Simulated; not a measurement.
Results of PBEsol (plane waves, PAW) for cubic perovskite TlCdF3.

Settings: plane-wave cutoff 520 eV, 8×8×8 k mesh, Fermi–Dirac smearing 0.01 eV, scalar-relativistic PAW data made under PBE.

Pressure at four volumes; x = ln(V/17.022 Å³). One pressure is withheld.

```
V (Å³/atom)        x  P (GPa)
-----------  -------  -------
16.001       -0.0619     4.84
17.022        0.0000     0.00
17.703        0.0392    -2.38
18.044        0.0583        ?
```

**Question.** Pass a parabola P(x) through the three rows shown, estimate the bulk modulus and its pressure derivative near zero pressure, and predict the withheld pressure.

**Answer.** Slopes between the rows: (0.00 − (4.84))/(0.0000 − (-0.0619)) = -78.19 and (-2.38 − (0.00))/(0.0392 − (0.0000)) = -60.71 GPa. Their difference over the span 0.1011 is c = 17.48/0.1011 = 172.9 GPa, so P(x) = 4.84 + (-78.19)(x − (-0.0619)) + 172.9 (x − (-0.0619))(x − (0.0000)). At the middle row B = −dP/dx = −[-78.19 + 172.9 × 0.0619] = 67.5 GPa, and B′ = dB/dP = 2c/B = 5.1. At x = 0.0583 the parabola gives -3.35 GPa; the run gives -3.37 GPa. The Birch–Murnaghan fit to the energies at all volumes has B0 = 67.0 GPa and B′ = 5.0.

Note: the relaxation could not lower the start's symmetry, so the cell can be a saddle point above a distorted one.

Spin–orbit coupling is not included; it can shift volumes and moduli of such heavy elements.
